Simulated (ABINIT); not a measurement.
**σyy against uniaxial strain in zinc-blende BP (space group 216): C12 (ABINIT, PBEsol)**

```yaml
crystal:
  lattice:
    - [0.00000, 2.26036, 2.26036]
    - [2.22646, 0.00000, 2.26036]
    - [2.22646, 2.26036, 0.00000]
  atoms:
    - { symbol: B, position: [0.00000, 0.00000, 0.00000] }
    - { symbol: P, position: [0.75000, 0.75000, 0.75000] }
```

Method of the run: PBEsol, norm-conserving pseudopotentials (PseudoDojo nc-sr-04 PBEsol standard) (plane waves; ABINIT). Settings: pseudos = [B.upf, P.upf]; ecut = 49 Ha; occopt = 3; tsmear = 0.01 eV; ngkpt = 14 14 14; nshiftk = 1; shiftk = 0 0 0; potentials = PseudoDojo nc-sr-04 PBEsol standard; nband = 9; kptopt = 1; nstep = 60; tolvrs = 1e-10. The cell above is the first row's. The rows stretch one cube axis (x) by the strain ε and hold the other two. Stress is positive in tension. In all rows fractional positions and the k mesh are held.

```
ε (%)  σyy (GPa)
-----  ---------
-1.5           ?
-1.0       -0.84
-0.5       -0.41
0.0         0.01
0.5         0.40
1.0         0.77
1.5         1.12
2.0         1.46
```

### Question
Fit σyy against ε with a parabola, and predict the withheld value at ε = -1.5.

### Answer
Least squares gives σyy = 0.006 + 0.8057·ε - 0.0400·ε². Residuals (row less fit): 0.000, -0.003, 0.004, 0.001, -0.002, -0.005, 0.003; standard error 0.004 (degrees of freedom: 4). The slope at ε = 0, 0.8057 GPa per cent, gives C12 ≈ 100 × 0.8057 = 81 GPa, for the static lattice. At the withheld row, σyy = 0.006 + 0.8057 × (-1.5) - 0.0400 × (-1.5)² = -1.293 GPa. The calculation gives -1.29 GPa, which the fit meets to the printed digits. The row lies outside the fitted rows, so this is an extrapolation. From the scatter of the fitted rows alone, a prediction at this place has a standard error of 0.007 GPa, so the miss is 0.4 times that.

Carrying the step between the two nearest rows on in a straight line would have given -1.27, off by 0.02; series whose last step already gives the withheld value aren't shown. The reference cell has the volume at which an earlier scan in this program and functional put its minimum by a fit. The runs keep the symmetry of the cell, so they don't test it for distortions. The unstrained cell stands at a pressure of -0.01 GPa, and the constants belong to that pressure. By symmetry this strain leaves no force on the atoms; the largest in the rows is 0.000 eV/Å. Cutoffs and mesh are single choices, not tested for convergence of this quantity. Series with a scatter that would blur these digits, or in which a gap closes, are not shown. Strain series were run only where this level's volume lies within 10 % of a first guess from the measured size.
